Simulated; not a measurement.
# Na2Te, response to strain

Take Na$_{2}$Te in the anti-fluorite structure (space group Fm-3m, No. 225) as the base.

```
Na2Te
1.0
    0.00000     3.62302     3.62302
    3.62302     0.00000     3.62302
    3.62302     3.62302     0.00000
Na Te
2 1
Direct
  0.25000   0.25000   0.25000
  0.75000   0.75000   0.75000
  0.00000   0.00000   0.00000
```

Cartesian axes are those of the cell as printed.

Strains are applied to the cell and any free atomic positions relax.

Calculations: PBEsol/PAW, scalar-relativistic without spin-orbit coupling.

Notes on the quantities. energy relative to the base: free energy F.

```json
[
 {"case": "base", "energy relative to the base": "0 meV/atom", "band gap": "2.02 eV", "volume per atom": "31.70 Å³"},
 {"case": "tensor shear ε_xy = +1.71 %", "energy relative to the base": "+1.4 meV/atom", "band gap": "1.96 eV", "volume per atom": "31.70 Å³"},
 {"case": "tensor shear ε_xy = +0.57 %", "energy relative to the base": "+0.2 meV/atom", "band gap": "2.00 eV", "volume per atom": "31.70 Å³"},
 {"case": "tensor shear ε_xy = +2.00 %", "energy relative to the base": "+1.9 meV/atom", "band gap": "1.95 eV", "volume per atom": "31.69 Å³"},
 {"case": "tensor shear ε_xy = +0.86 %", "energy relative to the base": "+0.4 meV/atom", "band gap": "1.99 eV", "volume per atom": "31.70 Å³"},
 {"case": "tensor shear ε_xy = +1.43 %", "energy relative to the base": "+1.0 meV/atom", "band gap": "1.97 eV", "volume per atom": "31.70 Å³"},
 {"case": "tensor shear ε_xy = +1.14 %", "energy relative to the base": "+0.6 meV/atom", "band gap": "1.98 eV", "volume per atom": "31.70 Å³"},
 {"case": "tensor shear ε_xy = +0.29 %", "energy relative to the base": "0.0 meV/atom", "band gap": "2.01 eV", "volume per atom": "31.70 Å³"}
]
```

With Te present, leaving out spin-orbit coupling can change the band edges. Whether these cells are dynamically stable was not tested.
